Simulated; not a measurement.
Start from HfB2 (space group P6/mmm, No. 191; a = 3.1457 Å, c = 3.4863 Å; relaxed with 0.1 eV smearing). Axes: x lies along a and z along c of the hexagonal cell.

Method: PBE, PAW, cutoff 420 eV, no spin-orbit coupling.

Base values:

| Quantity | Value |
|---|---|
| Shortest interatomic distance | 1.816 Å |

Modification: uniaxial strain ε_xx = −1.50 %, all other strain components held at zero; the atoms relax in the strained cell.

Problem. What happens to the shortest interatomic distance?

Solution. The shortest interatomic distance falls by 0.021 Å to 1.795 Å.

Problem. What does the calculation give for the stress after the change?

Solution. The stress (xx, yy, zz, yz, xz, xy; compression positive) is (9.4, 1.0, 1.9, 0.0, 0.0, 0.0) GPa.

Problem. Predict the new energy relative to the base.

Solution. The energy grows by 4.3 meV/atom.

Whether these cells are dynamically stable was not tested. The final runs are not spin-polarised.
